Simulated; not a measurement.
An input for (SrTe)12/(PbTe)8 rock salt (110) superlattice on SrTe:

Input:
```yaml
crystal:
  lattice:
    - [4.7517576, 0.0, 0.0]
    - [0.0, 6.72, 0.0]
    - [0.0, 0.0, 46.7482435]
  atoms:
    - { symbol: Sr, position: [0.0, 0.0, 0.0] }
    - { symbol: Te, position: [0.0, 0.5, 0.0] }
    - { symbol: Sr, position: [0.5, 0.5, 0.0508228] }
    - { symbol: Te, position: [0.5, 0.0, 0.0508228] }
    - { symbol: Sr, position: [0.0, 0.0, 0.1016457] }
    - { symbol: Te, position: [0.0, 0.5, 0.1016457] }
    - { symbol: Sr, position: [0.5, 0.5, 0.1524685] }
    - { symbol: Te, position: [0.5, 0.0, 0.1524685] }
    - { symbol: Sr, position: [0.0, 0.0, 0.2032914] }
    - { symbol: Te, position: [0.0, 0.5, 0.2032914] }
    - { symbol: Sr, position: [0.5, 0.5, 0.2541142] }
    - { symbol: Te, position: [0.5, 0.0, 0.2541142] }
    - { symbol: Sr, position: [0.0, 0.0, 0.3049371] }
    - { symbol: Te, position: [0.0, 0.5, 0.3049371] }
    - { symbol: Sr, position: [0.5, 0.5, 0.3557599] }
    - { symbol: Te, position: [0.5, 0.0, 0.3557599] }
    - { symbol: Sr, position: [0.0, 0.0, 0.4065828] }
    - { symbol: Te, position: [0.0, 0.5, 0.4065828] }
    - { symbol: Sr, position: [0.5, 0.5, 0.4574056] }
    - { symbol: Te, position: [0.5, 0.0, 0.4574056] }
    - { symbol: Sr, position: [0.0, 0.0, 0.5082285] }
    - { symbol: Te, position: [0.0, 0.5, 0.5082285] }
    - { symbol: Sr, position: [0.5, 0.5, 0.5590513] }
    - { symbol: Te, position: [0.5, 0.0, 0.5590513] }
    - { symbol: Pb, position: [0.0, 0.0, 0.6088456] }
    - { symbol: Te, position: [0.0, 0.5, 0.6088456] }
    - { symbol: Pb, position: [0.5, 0.5, 0.6576113] }
    - { symbol: Te, position: [0.5, 0.0, 0.6576113] }
    - { symbol: Pb, position: [0.0, 0.0, 0.7063771] }
    - { symbol: Te, position: [0.0, 0.5, 0.7063771] }
    - { symbol: Pb, position: [0.5, 0.5, 0.7551428] }
    - { symbol: Te, position: [0.5, 0.0, 0.7551428] }
    - { symbol: Pb, position: [0.0, 0.0, 0.8039085] }
    - { symbol: Te, position: [0.0, 0.5, 0.8039085] }
    - { symbol: Pb, position: [0.5, 0.5, 0.8526742] }
    - { symbol: Te, position: [0.5, 0.0, 0.8526742] }
    - { symbol: Pb, position: [0.0, 0.0, 0.90144] }
    - { symbol: Te, position: [0.0, 0.5, 0.90144] }
    - { symbol: Pb, position: [0.5, 0.5, 0.9502057] }
    - { symbol: Te, position: [0.5, 0.0, 0.9502057] }
basis:
  ecutwfc: 420
  ecutrho_ratio: 4
  xc_grid: 2
kpoints:
  mp_grid: { grid: [7, 5, 1] }
hamiltonian:
  xc: pbe
  dispersion: none
  pseudopotentials: { kind: paw }
scf:
  n_extra_bands: 34
  occupations: { method: fermi_dirac, width: 0.01 }
output:
  forces: true
  stress: true
  eigenstates:
    kpoints:
      - [0, 0, 0]
      - [0, 0, 0.5]
      - [0.5, 0.5, 0]
      - [0.5, 0, 0]
      - [0, 0.5, 0]
    e_range: [-4.0, 6.0]
    localisation: true
relax:
  f_tol: 0.02
  max_steps: 60
  cell: { fix: [a, b, angles], stress_tol: 0.08 }
```

Method: PBE (plane waves to 420 eV, PAW). No spin–orbit coupling. Its k-point mesh 7×5×1, Fermi–Dirac width 0.01 eV.

**Question.** What does the end of the output print (band table and long remarks left out, numbers rounded to eight decimals)?

**Answer.** 
```
SCF converged after 8 iterations
Free energy (F): -277429.384289 eV
Harris-Foulkes:  -277429.384289 eV  (|F-HF|=5.82e-11)
Internal energy: -277429.384289 eV  (E = F + TS)
E sigma→0 (E₀):  -277429.384289 eV
Fermi energy:    7.487266 eV
--- Per-component energies (eV) ---
  E_band       = -7352.942465
  E_kinetic    = 8835.839238
  E_local      = -58407.459979  (includes V_loc(G=0)·N_el)
  E_nonlocal   = -977.743846
  E_hartree    = 29521.401598
  E_xc         = -6333.794891
  E_vxc        = -5088.318349  (∫ρ·V_xc dr)
  E_paw        = -208822.651968  (= ΣΔE_a)
  E_vpaw       = -10758.059188  (= ΣTr[D̂ρ^β])
  E_aug_tail   = -0.003505  (compensation charges beyond the density's cutoff)
  E_ewald      = -41244.970936
  E_smearing   = 0.000000  (= −TS)
  E_closure    = 0.000000  (closes the sum)
  Σ components = -277429.384289   (vs F -277429.384289, Δ=0.00e0)
--- Forces (eV/Å), atoms counted from 1 ---
  atom   1  Sr     0.00000000     0.00000000    -0.00111846
  atom   2  Te     0.00000000     0.00000000    -0.00042164
  atom   3  Sr     0.00000000     0.00000000     0.00020507
  atom   4  Te     0.00000000     0.00000000     0.00123899
  atom   5  Sr     0.00000000     0.00000000    -0.00042675
  atom   6  Te     0.00000000     0.00000000    -0.00006321
  atom   7  Sr     0.00000000     0.00000000     0.00031369
  atom   8  Te     0.00000000     0.00000000     0.00075712
  atom   9  Sr     0.00000000     0.00000000    -0.00028368
  atom  10  Te     0.00000000     0.00000000     0.00006293
  atom  11  Sr     0.00000000     0.00000000     0.00016486
  atom  12  Te     0.00000000     0.00000000     0.00019375
  atom  13  Sr     0.00000000     0.00000000    -0.00016486
  atom  14  Te     0.00000000     0.00000000    -0.00019375
  atom  15  Sr     0.00000000     0.00000000     0.00028368
  atom  16  Te     0.00000000     0.00000000    -0.00006293
  atom  17  Sr     0.00000000     0.00000000    -0.00031369
  atom  18  Te     0.00000000     0.00000000    -0.00075712
  atom  19  Sr     0.00000000     0.00000000     0.00042675
  atom  20  Te     0.00000000     0.00000000     0.00006321
  atom  21  Sr     0.00000000     0.00000000    -0.00020507
  atom  22  Te     0.00000000     0.00000000    -0.00123899
  atom  23  Sr     0.00000000     0.00000000     0.00111846
  atom  24  Te     0.00000000     0.00000000     0.00042164
  atom  25  Pb     0.00000000     0.00000000     0.00016892
  atom  26  Te     0.00000000     0.00000000    -0.00081375
  atom  27  Pb     0.00000000     0.00000000    -0.00058397
  atom  28  Te     0.00000000     0.00000000    -0.00021572
  atom  29  Pb     0.00000000     0.00000000    -0.00014638
  atom  30  Te     0.00000000     0.00000000     0.00051721
  atom  31  Pb     0.00000000     0.00000000    -0.00024544
  atom  32  Te     0.00000000     0.00000000    -0.00011735
  atom  33  Pb     0.00000000     0.00000000     0.00024544
  atom  34  Te     0.00000000     0.00000000     0.00011735
  atom  35  Pb     0.00000000     0.00000000     0.00014638
  atom  36  Te     0.00000000     0.00000000    -0.00051721
  atom  37  Pb     0.00000000     0.00000000     0.00058397
  atom  38  Te     0.00000000     0.00000000     0.00021572
  atom  39  Pb     0.00000000     0.00000000    -0.00016892
  atom  40  Te     0.00000000     0.00000000     0.00081375
  max |Σ_I F_I| component: 3.25e-19 eV/Å
--- Stress (GPa, compression-positive) ---
       -0.392225       0.000000       0.000000
        0.000000      -0.836499       0.000000
        0.000000       0.000000      -0.002884
  P = ⅓ Tr σ = -0.4105 GPa (-4.105 kbar)
--- Relaxed structure (3 steps of the walk, 3 accepted, 1 SCFs on fresh bases) ---
  F+E_penalty+E_count = -277429.38428914 eV   max|allowed force component| = 1.239e-3 eV/Å   (the final SCF, on the basis selected at the relaxed cell)
  cell:  # Å, volume = 1496.2248 Å³
    - [4.7517576, 0.0, 0.0]
    - [0.0, 6.72, 0.0]
    - [0.0, 0.0, 46.85687300]
  atoms:
    - { symbol: Sr, position: [0.0, 0.0, 0.00068084] }
    - { symbol: Te, position: [0.0, 0.5, 0.00051687] }
    - { symbol: Sr, position: [0.5, 0.5, 0.05143619] }
    - { symbol: Te, position: [0.5, 0.0, 0.05145829] }
    - { symbol: Sr, position: [0.0, 0.0, 0.10209705] }
    - { symbol: Te, position: [0.0, 0.5, 0.10208051] }
    - { symbol: Sr, position: [0.5, 0.5, 0.15279491] }
    - { symbol: Te, position: [0.5, 0.0, 0.15280258] }
    - { symbol: Sr, position: [0.0, 0.0, 0.20348897] }
    - { symbol: Te, position: [0.0, 0.5, 0.20348102] }
    - { symbol: Sr, position: [0.5, 0.5, 0.25417693] }
    - { symbol: Te, position: [0.5, 0.0, 0.25418294] }
    - { symbol: Sr, position: [0.0, 0.0, 0.30487437] }
    - { symbol: Te, position: [0.0, 0.5, 0.30486836] }
    - { symbol: Sr, position: [0.5, 0.5, 0.35556233] }
    - { symbol: Te, position: [0.5, 0.0, 0.35557028] }
    - { symbol: Sr, position: [0.0, 0.0, 0.40625639] }
    - { symbol: Te, position: [0.0, 0.5, 0.40624872] }
    - { symbol: Sr, position: [0.5, 0.5, 0.45695425] }
    - { symbol: Te, position: [0.5, 0.0, 0.45697079] }
    - { symbol: Sr, position: [0.0, 0.0, 0.50761511] }
    - { symbol: Te, position: [0.0, 0.5, 0.50759301] }
    - { symbol: Sr, position: [0.5, 0.5, 0.55837046] }
    - { symbol: Te, position: [0.5, 0.0, 0.55853443] }
    - { symbol: Pb, position: [0.0, 0.0, 0.60819733] }
    - { symbol: Te, position: [0.0, 0.5, 0.60873067] }
    - { symbol: Pb, position: [0.5, 0.5, 0.65766269] }
    - { symbol: Te, position: [0.5, 0.0, 0.65713350] }
    - { symbol: Pb, position: [0.0, 0.0, 0.70615776] }
    - { symbol: Te, position: [0.0, 0.5, 0.70644957] }
    - { symbol: Pb, position: [0.5, 0.5, 0.75521967] }
    - { symbol: Te, position: [0.5, 0.0, 0.75497669] }
    - { symbol: Pb, position: [0.0, 0.0, 0.80383163] }
    - { symbol: Te, position: [0.0, 0.5, 0.80407461] }
    - { symbol: Pb, position: [0.5, 0.5, 0.85289354] }
    - { symbol: Te, position: [0.5, 0.0, 0.85260173] }
    - { symbol: Pb, position: [0.0, 0.0, 0.90138861] }
    - { symbol: Te, position: [0.0, 0.5, 0.90191780] }
    - { symbol: Pb, position: [0.5, 0.5, 0.95085397] }
    - { symbol: Te, position: [0.5, 0.0, 0.95032063] }
```

Cost: roughly 50 core-minutes.
